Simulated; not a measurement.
Start from AlAs in the zinc blende structure (space group F-43m, No. 216; a = 5.674 Å). Axes: x, y, z lie along the cube axes.

Now apply this change: tensor shear ε_yz = +2.10 % (engineering shear γ = 0.0420), atoms relaxed at fixed cell.

Levels (PAW, earlier PAW set): PBEsol (420 eV, without spin-orbit coupling); r2SCAN (500 eV, no SOC).

The geometry is relaxed with PBEsol.

```
Item                           Result
--------------------  ---------------
PBEsol band gap               1.07 eV
PBEsol pressure              0.03 GPa
PBEsol gap character  indirect, Γ → X
```

**Question.** What does r2SCAN give at this geometry for the band gap, pressure and gap character?

**Answer.** The band gap goes up by 0.448 eV (1.07 eV → 1.51 eV); the pressure goes up by 0.09 GPa to 0.12 GPa; the gap character stays indirect, Γ → X.

Single points use the geometry relaxed with PBEsol. Their cutoffs differ, which shifts pressures a little. The cells carry an imposed strain or load. Whether these cells are dynamically stable was not tested. Labels are those of the standard path for the cell's own space group.
